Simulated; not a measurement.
AlN under load (space group P6_3mc), PBE with spin-orbit coupling, rigid bands. Condition of this run: hydrostatic pressure of 4.5 GPa (compression positive) (the target of the relaxation). Band gap 4.35 eV, N_c = 4.45e18 cm⁻³ and N_v = 6.07e19 cm⁻³ at 300 K, conductivity masses along y (a = (3.09, 0.00, 0.00) Å; b = (-1.55, 2.68, 0.00) Å; c = (0.00, 0.00, 4.94) Å) of 0.322 mₑ (electrons) and 3.71 mₑ (holes). Take k_BT = 0.02585 eV.

### Question
Find the intrinsic carrier density and the intrinsic Fermi level.

### Answer
n_i = √(N_c N_v) exp(−E_g/2k_BT) = 1.64e19 × exp(−84.13) = 4.8e-18 cm⁻³. The level lies (k_BT/2) ln(N_v/N_c) = 34 meV from mid-gap (positive towards the conduction band). Each 0.1 eV added to the gap lowers n_i by a factor of 6.9.

### Question
A film of it is 8 nm thick, with its normal along the direction named. Estimate the confinement energies in an infinite well.

### Answer
ħ²π²/(2m t²) = 0.376 eV·nm²/(m/mₑ × t²) gives 18.2 meV for electrons and 1.58 meV for holes, so the gap would widen to about 4.37 eV. Finite barriers and nonparabolic bands lower this, and with several valleys or bands the heaviest mass along the normal sets the lowest level, not this average.

### Question
What thermal injection velocity √(2k_BT/πm) limits a ballistic channel along the direction named?

### Answer
9.48e6 cm/s for electrons and 2.79e6 cm/s for holes, a ratio of √(m_h/m_e) = 3.39, for dilute carriers.

Rigid bands with the computed gap; masses take one relaxation time for all states. Geometry: cell and atoms relaxed with PBEsol.
